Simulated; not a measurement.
Adsorption energy and surface dipole of H on the 1x1 (100) surface of Ti3AlC (cut with top plane Al + Ti), one in a 1x1 cell, started at the site 'bridge Al-Ti (span 3.0 Å)', worked from the runs' numbers; total energies count from the potentials' own zero.

Host crystal: Ti3AlC, a metal or without a clear band gap (PBE).

Computed with PBE (plane waves to 420 eV, PAW).

Model: 13-atom slab, 8.3 Å thick at the start under the adsorbate (thin: gaps and levels are the slab's own), 8x8x1 mesh, Fermi-Dirac 0.1 eV, dipole correction, 5 atoms held, the rest relaxed; start symmetry kept, larger cells not searched; no spin, no spin-orbit, no U, no dispersion correction. At the end it is bonded to Al + Ti. In PBE it is, or lies within 0.03 eV of, the lowest of the starts that converged.

| quantity | value |
|---|---|
| slab with the adsorbate | -19631.640 eV |
| clean slab, same cell and mesh | -19615.487 eV |
| reference, ½ H2(g) | -15.872 eV |
| area of the cell | 17.46 Å² |
| change of the step from the bottom to the top vacuum level | -0.091 eV |

What is the adsorption energy against this reference?

E(slab + adsorbate) − E(slab) − E(reference) = -0.28 eV, so in this state the adsorbate is more stable than in the reference, at a coverage of 5.73 a nm².
